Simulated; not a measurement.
A structure of HfS2 on HfS2 (HfS2 octahedral (1T); facing atoms over hollows or bridges) off equilibrium:

```
CELL_PARAMETERS angstrom
      3.61773     0.00000     0.00000
     -1.80887     3.13305     0.00000
      0.00000     0.00000    26.90000
ATOMIC_POSITIONS crystal
  S  0.66667 0.33333 0.33457
  Hf 0.00000 0.00000 0.38848
  S  0.33333 0.66667 0.44238
  S  0.66667 0.33333 0.55762
  Hf 0.00000 0.00000 0.61152
  S  0.33333 0.66667 0.66543
```

Computed with PBE (plane waves to 420 eV, PAW). No spin–orbit coupling. Its k-point mesh 9×9×1, Fermi–Dirac width 0.01 eV. A dipole correction is on.

### Question
What forces act on the atoms (eV/Å, in the order given)?

### Answer
```
atom     Fx     Fy      Fz
----  -----  -----  ------
S1    0.000  0.000  -0.144
Hf2   0.000  0.000  -0.023
S3    0.000  0.000   0.072
S4    0.000  0.000  -0.072
Hf5   0.000  0.000   0.023
S6    0.000  0.000   0.144
```
